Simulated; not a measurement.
Step 2 of the relaxation of Ti on the W site in monolayer 1H WSe2, charge 0: positions (Å) and forces (eV/Å). All values below come from PBE, PAW (plane waves to 420 eV). 3×3×1 Γ-centred k-points, no spin polarisation. The relaxation began from host sites, with small random moves.

```
48
Lattice="13.2809 0.0000 0.0000 -6.6404 11.5016 0.0000 0.0000 0.0000 20.0000" Properties=species:S:1:pos:R:3:forces:R:3 pbc="T T T"
Ti    -0.0586     1.8534     9.9931   -0.0503    0.1583   -0.0732
Se     1.6710     0.8879    11.6214    0.2658    0.3872    0.2900
Se     1.7323     0.8688     8.4073   -0.2471    0.7498   -0.7125
W     -1.7510     4.8411    10.0323    0.3933    0.4122   -0.9631
Se    -0.0868     3.8808    11.5738    0.8694   -0.2207    0.8894
Se    -0.0533     3.8758     8.4167    0.3892    0.0995   -0.2630
W     -3.2925     7.6912     9.9912    0.0162   -0.0281    0.0687
Se    -1.6641     6.7539    11.7049   -0.0276   -0.0830   -0.0082
Se    -1.6638     6.7400     8.3063    0.0663   -0.1450    0.1348
W     -4.8830    10.4764     9.9898   -0.5459   -0.3433    0.6924
Se    -3.2631     9.5423    11.7235   -0.0826    0.2128   -0.2383
Se    -3.2767     9.5750     8.2779    0.1256   -0.2068    0.0266
W      3.4133     1.8523    10.0151   -0.1521    0.3234    0.0831
Se     5.0480     0.9116    11.7215   -0.2575    0.1286   -0.2359
Se     5.0217     0.9083     8.2841   -0.0844    0.2363    0.1692
W      1.6583     4.9211    10.0325    0.1077   -0.7588   -0.7133
Se     3.3206     3.8224    11.6658   -0.3275   -0.0699    0.1083
Se     3.2948     3.8094     8.3474   -0.2132    0.0711    0.1275
W     -0.0172     7.7054    10.0093    0.4331   -0.1349   -0.2129
Se     1.6988     6.8023    11.6728   -0.2733   -0.0032    0.3831
Se     1.6901     6.8191     8.3197   -0.2115   -0.4071    0.1415
W     -1.6490    10.5287     9.9971    0.0002    0.2099    0.1858
Se     0.0304     9.6228    11.6862   -0.0854   -0.2045   -0.0938
Se     0.0181     9.6194     8.3136    0.0053   -0.2413    0.1427
W      6.6388     1.8819     9.9875    0.1895   -0.0897    0.0098
Se     8.2777     0.9518    11.7025   -0.1471   -0.1009   -0.0038
Se     8.2860     0.9375     8.2800   -0.2237    0.0379    0.1201
W      4.9502     4.7903     9.9978    0.3603    0.0295   -0.0846
Se     6.6524     3.8173    11.6410   -0.0528    0.1909    0.1316
Se     6.6637     3.8351     8.3467   -0.1189    0.0866    0.0007
W      3.3579     7.7287    10.0043   -0.2062   -0.1758   -0.1557
Se     4.9977     6.7184    11.6710    0.0772   -0.0004    0.0222
Se     5.0049     6.7271     8.3341   -0.0547   -0.0753   -0.0663
W      1.6927    10.5592     9.9985   -0.1531   -0.0624   -0.0380
Se     3.3204     9.6034    11.7170    0.2494    0.0743   -0.3282
Se     3.3157     9.5972     8.2749    0.1537   -0.0105    0.2399
W      9.8767     1.8697    10.0019    0.2786    0.8213   -0.0386
Se    11.5510     0.9538    11.6822    0.2910   -0.2563   -0.1473
Se    11.5059     0.9542     8.3180    0.7208   -0.1336   -0.1389
W      8.3613     4.7856    10.0126   -0.3304   -0.2262   -0.1700
Se     9.9870     3.7806    11.6952   -0.4868    0.0656    0.2203
Se     9.9755     3.7882     8.3023   -0.2201    0.1497    0.2377
W      6.6621     7.6957    10.0003   -0.0327   -0.1315    0.0509
Se     8.3291     6.7289    11.6675   -0.0772   -0.1204    0.0574
Se     8.3220     6.7035     8.3343   -0.0279    0.0609   -0.0402
W      4.9608    10.5356     9.9733   -0.1622   -0.2720    0.5742
Se     6.6614     9.6026    11.6766   -0.0668    0.0863   -0.2006
Se     6.6712     9.6134     8.3310   -0.0731   -0.0915   -0.1804
```

The cell's energy here lies 0.47 eV above the relaxed end, reached after 5 steps.
